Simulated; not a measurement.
## LiNbO3, pressure series

The reference is LiNbO3 (space group R-3c, No. 167; a = 5.223 Å, c = 13.795 Å (hexagonal axes)).

Cell and atoms are relaxed at each pressure.

All numbers come from PBE, scalar-relativistic without spin-orbit coupling.

Candidates:
(a) pressure −2 GPa
(b) pressure 7.5 GPa
(c) pressure 0.3 GPa
(d) pressure 5 GPa
(e) pressure −1 GPa

Base values:

```
Item        Value
--------  -------
Band gap  2.50 eV
```

Problem. Order them by band gap, lowest first.

Solution. (a) pressure −2 GPa (2.46 eV), (e) pressure −1 GPa (2.48 eV), (c) pressure 0.3 GPa (2.51 eV), (d) pressure 5 GPa (2.61 eV), (b) pressure 7.5 GPa (2.65 eV)

Load acts through the strain it causes; cell and atoms are relaxed under it. No phonon test of stability was made. Competing high-pressure phases were not computed.
